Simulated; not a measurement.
Starting structure for Sn on the 1x1 (110) surface of bcc W, one in a 3x3 cell, started at the site 'hollow W-W-W'.

```
CELL_PARAMETERS angstrom
      8.27303     0.00000     0.00000
     -2.75768     7.79988     0.00000
      0.00000     0.00000    26.00000
ATOMIC_POSITIONS crystal
  W  0.16667 0.16667 0.37289
  W  0.16667 0.50000 0.37289
  W  0.16667 0.83333 0.37289
  W  0.50000 0.16667 0.37289
  W  0.50000 0.50000 0.37289
  W  0.50000 0.83333 0.37289
  W  0.83333 0.16667 0.37289
  W  0.83333 0.50000 0.37289
  W  0.83333 0.83333 0.37289
  W  0.00000 0.00000 0.45653
  W  0.00000 0.33333 0.45653
  W  0.00000 0.66667 0.45653
  W  0.33333 0.00000 0.45653
  W  0.33333 0.33333 0.45653
  W  0.33333 0.66667 0.45653
  W  0.66667 0.00000 0.45653
  W  0.66667 0.33333 0.45653
  W  0.66667 0.66667 0.45653
  W  0.16667 0.16667 0.54347
  W  0.16667 0.50000 0.54347
  W  0.16667 0.83333 0.54347
  W  0.50000 0.16667 0.54347
  W  0.50000 0.50000 0.54347
  W  0.50000 0.83333 0.54347
  W  0.83333 0.16667 0.54347
  W  0.83333 0.50000 0.54347
  W  0.83333 0.83333 0.54347
  W  0.00000 0.00000 0.62711
  W  0.00000 0.33333 0.62711
  W  0.00000 0.66667 0.62711
  W  0.33333 0.00000 0.62711
  W  0.33333 0.33333 0.62711
  W  0.33333 0.66667 0.62711
  W  0.66667 0.00000 0.62711
  W  0.66667 0.33333 0.62711
  W  0.66667 0.66667 0.62711
  Sn 0.12500 0.20833 0.72711
```

Method: PBE (plane waves to 420 eV, PAW).

Set-up: 37 atoms, 6.6 Å thick at the start under the adsorbate (thin: gaps and levels are the slab's own); mesh 4x4x1; 0.1 eV smearing; dipole correction on; 18 atoms held, the rest relaxed; start symmetry kept, larger cells not searched; no spin, no spin-orbit, no U, no dispersion correction. Held atoms (counted from 1): 1, 2, 3, 4, 5, 6, 7, 8, 9, 10, 11, 12, 13, 14, 15, 16, 17, 18.

Q: Which atoms move most when this structure relaxes, how far, and what energy is gained?

A: the energy falls by 0.49 eV. At the end it is bonded to 4 W. In PBE it is, or lies within 0.03 eV of, the lowest of the starts that converged. Moves over a fifth of the largest (Å, atoms counted from 1):

```json
[
 {"atom": "Sn37", "Δx": "0.46", "Δy": "-0.33", "Δz": "-0.36"}
]
```

Path of the relaxation:

| step | E − E_final (eV) | largest force component (eV/Å) |
|---|---|---|
| 1 | 0.486 | 1.597 |
| 2 | 0.198 | 0.683 |
| 3 | 0.077 | 0.307 |
| 4 | 0.018 | 0.140 |
| 5 | 0.001 | 0.070 |
| 6 | 0.000 | 0.024 |
| 7 | 0.000 | 0.024 |
